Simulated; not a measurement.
System: AlB2-type HfB2. Method: PBEsol (plane waves, PAW).

Run with plane-wave cutoff 520 eV, 24×24×18 k mesh (along the axes of the cell as run), Fermi–Dirac smearing of 0.089 eV (set automatically), scalar-relativistic PAW data made under PBE.

Computed at the level's own relaxed cell.

Elastic tensor (GPa, Voigt notation, ions relaxed):

```
  622.0    66.1   128.8     0.0     0.0     0.0
   66.1   622.0   128.8     0.0     0.0     0.0
  128.8   128.8   468.7     0.0     0.0     0.0
    0.0     0.0     0.0   276.2     0.0     0.0
    0.0     0.0     0.0     0.0   276.2     0.0
    0.0     0.0     0.0     0.0     0.0   277.9
```

Work out the Voigt, Reuss and Hill averages of the bulk and shear moduli, Young's modulus and Poisson's ratio from the printed constants.

K_V = [C11 + C22 + C33 + 2(C12 + C13 + C23)]/9 = [1712.7 + 2 × 323.7]/9 = 262.2 GPa. G_V = [1712.7 − 323.7 + 3 × 830.3]/15 = 258.7 GPa. From the compliances S = C⁻¹, K_R = 260.6 and G_R = 251.6 GPa. Hill means: K = 261.4, G = 255.1 GPa. E = 9KG/(3K + G) = 577 GPa, ν = (3K − 2G)/(6K + 2G) = 0.13, K/G = 1.02.

Spin–orbit coupling is not included.

The program is an electronic-structure code.
